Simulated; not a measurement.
By hand: surface energy of the Sn(100) slab, the mean of its two faces

This concerns the surface energy of the Sn(100) slab, the mean of its two faces. Reaction: 12 Sn (white tin) → cell A.

A: a slab of Sn (white tin, I4₁/amd) cut along (100), 12 atoms, rectangular cell of 5.95 × 3.22 Å (19.1 Å²), symmetry Pmna within 0.02 Å, 14.8 Å thick under 16 Å of vacuum, in-plane vectors held at the crystal's; planes from bottom to top: Sn2 × 6; all atoms within 0.5 Å of the crystal's sites, in a cell too small to show a reconstruction; spin state with PBE: run without spin.

Setting: static, neutral cells (PAW) whose structures rest at the PBE level. The program runs with its PAW set soft_1. Other levels take these structures. The lattices are those relaxed with PBE, so at other levels the solids can be strained, which adds to the spread. A D4 dispersion term was computed beside r2SCAN and is taken off here; RPBE was run without one. The runs are scalar-relativistic, without spin-orbit coupling.

Total energies of the cells in eV, at zero smearing width. They compare only within one column; the weights balance every element.

```json
[
 {"cell": "A: Sn(100) slab", "atoms": "12", "weight": "+1", "r2SCAN": "-72461.78738", "RPBE": "-72392.84361"},
 {"cell": "Sn (white tin)", "atoms": "2", "weight": "−6", "r2SCAN": "-12077.14628", "RPBE": "-12065.58722"}
]
```

r2SCAN: (-72461.78738) − 6 × (-12077.14628) = 1.0903 eV; dividing by 2 × 19.124 Å² and converting at 16.022 J/m² per eV/Å² gives 0.46 J/m².

RPBE: (-72392.84361) − 6 × (-12065.58722) = 0.6797 eV; dividing by 2 × 19.124 Å² and converting at 16.022 J/m² per eV/Å² gives 0.28 J/m².
